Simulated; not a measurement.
The reference is SnTe in the rock salt structure (space group Fm-3m, No. 225; a = 6.409 Å).

Level of theory: PBE, PAW, 420 eV (without spin-orbit coupling).

Before the change:

| Item | Value |
|---|---|
| Density | 6.21 g/cm³ |
| Band gap | 0.05 eV |
| Shortest interatomic distance | 3.205 Å |

One thing is altered: cell and atoms relaxed at a pressure of 0.9 GPa.

### Question
What does the calculation give for the density, band gap and shortest interatomic distance after the change?

### Answer
The density increases by 0.132 g/cm³, from 6.21 g/cm³ to 6.35 g/cm³; the band gap changes from 0.05 eV to about 0.01 eV, still just open; the shortest interatomic distance decreases by 0.0223 Å (3.205 Å → 3.182 Å).

With Te present, leaving out spin-orbit coupling can change the band edges. Load acts through the strain it causes; cell and atoms are relaxed under it. Whether these cells are dynamically stable was not tested. The final runs are not spin-polarised. The small gap of SnTe can change with the level of theory.
